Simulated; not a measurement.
Worked example: self-consistent single point of AlTlF4 (P4/mmm, 6 atoms in the cell) in the unnamed code.

Method: LDA (PW92), PAW files made with PBE (plane waves; the unnamed code).

The change in words: lattice scaled by 0.98. Reference geometry:
```
CELL_PARAMETERS angstrom
      3.63601     0.00000     0.00000
      0.00000     3.63601     0.00000
      0.00000     0.00000     6.30565
ATOMIC_POSITIONS crystal
  Al 0.00000 0.00000 0.00000
  Tl 0.50000 0.50000 0.50000
  F  0.00000 0.00000 0.71859
  F  0.00000 0.00000 0.28141
  F  0.50000 0.00000 0.00000
  F  0.00000 0.50000 0.00000
```

Reference input (self-consistent single point, DFT, LDA (PW92), plane waves, PAW files made with PBE): kpoints.mp_grid.grid = 9 9 5; hamiltonian.xc = lda; hamiltonian.pseudopotentials = {kind: paw} (the program's default PAW files); scf.occupations.method = fixed. This run's input differs from it in these lines:

```diff
@@ -2,5 +2,5 @@
   lattice:
-    - [3.636010, 0.000000, 0.000000]
-    - [0.000000, 3.636010, 0.000000]
-    - [0.000000, 0.000000, 6.305650]
+    - [3.563290, 0.000000, 0.000000]
+    - [0.000000, 3.563290, 0.000000]
+    - [0.000000, 0.000000, 6.179537]
   atoms:
```

The program printed (abridged):

```
SCF iter   1: F=—  HF=-14848.268952 eV  |F-HF|=—  |Δ(HF+E_count)|=         —  Δρ=1.06e-1  dr2=1.42e1  ethr=3.10e-3  ⟨swp⟩=4.8  Hψ=4695  notcnv=0  defer=158
all-band conjugate gradients solve this SCF's bands
preconditioner: auto → none
SCF iter   2: F=—  HF=-14843.719798 eV  |F-HF|=—  |Δ(HF+E_count)|=    4.55e0  Δρ=6.98e-2  dr2=2.49e0  ethr=3.10e-3  ⟨swp⟩=3.9  Hψ=3032  notcnv=0  defer=169
   [... lines left out ...]
SCF iter   6: F=—  HF=-14842.949821 eV  |F-HF|=—  |Δ(HF+E_count)|=   1.35e-3  Δρ=3.36e-4  dr2=5.09e-5  ethr=1.28e-5  ⟨swp⟩=2.2  Hψ=2414  notcnv=0  defer=180
SCF iter   7: F=—  HF=-14842.949836 eV  |F-HF|=—  |Δ(HF+E_count)|=   1.52e-5  Δρ=7.97e-5  dr2=2.90e-6  ethr=1.16e-7  ⟨swp⟩=2.0  Hψ=1789  notcnv=0  defer=127
SCF iter   8: F=—  HF=-14842.949836 eV  |F-HF|=—  |Δ(HF+E_count)|=   1.12e-7  Δρ=1.73e-5  dr2=2.08e-7  ethr=6.60e-9  ⟨swp⟩=2.0  Hψ=2080  notcnv=0  defer=127
SCF iter   9: F=-14842.949836 eV  HF=-14842.949836 eV  |F-HF|=3.25e-9  |Δ(HF+E_count)|=   5.87e-8  Δρ=2.35e-6  dr2=4.02e-9  ethr=2.27e-10  ⟨swp⟩=11.5  Hψ=6543  notcnv=0
SCF 1 converged in 9 iterations: F = -14842.949836 eV  dr2 = 4.02e-9
Free energy (F): -14842.949836 eV
Internal energy: -14842.949836 eV  (E = F + TS)
E sigma→0 (E₀):  -14842.949836 eV
Fermi energy:    4.393849 eV
--- Forces (eV/Å), atoms counted from 1 ---
  atom   1  Al    -0.00000000     0.00000000     0.00000000
  atom   2  Tl     0.00000000    -0.00000000    -0.00000000
  atom   3  F      0.00000000     0.00000000    -0.54510705
  atom   4  F     -0.00000000     0.00000000     0.54510705
  atom   5  F     -0.00000000    -0.00000000    -0.00000000
  atom   6  F     -0.00000000     0.00000000     0.00000000
--- Stress (GPa, compression-positive) ---
        2.154686       0.000000      -0.000000
        0.000000       2.154686      -0.000000
       -0.000000      -0.000000       3.286728
  P = ⅓ Tr σ = 2.5320 GPa (25.320 kbar)
  The stress holds the Pulay correction. Without it, at fixed plane waves, as pw.x and ABINIT print it: P = 2.0337 GPa
```

The run converged in 9 iterations. Against the reference run the free energy goes down by 2.8 meV/atom, the pressure goes from -3.32 to 2.53 GPa, the largest force goes from 0.080 to 0.545 eV/Å and the gap on the mesh goes from 4.302 to 4.239 eV.

The starting cell comes from a database of computed structures (which also holds hypothetical and non-ambient phases and stackings), without a prior relaxation at this level. For this run, on top of that: lattice scaled by 0.98. Spin-orbit coupling is off. The unnamed code's pressure includes its estimate of the finite-basis (Pulay) stress.

Keys are those of the unnamed code.
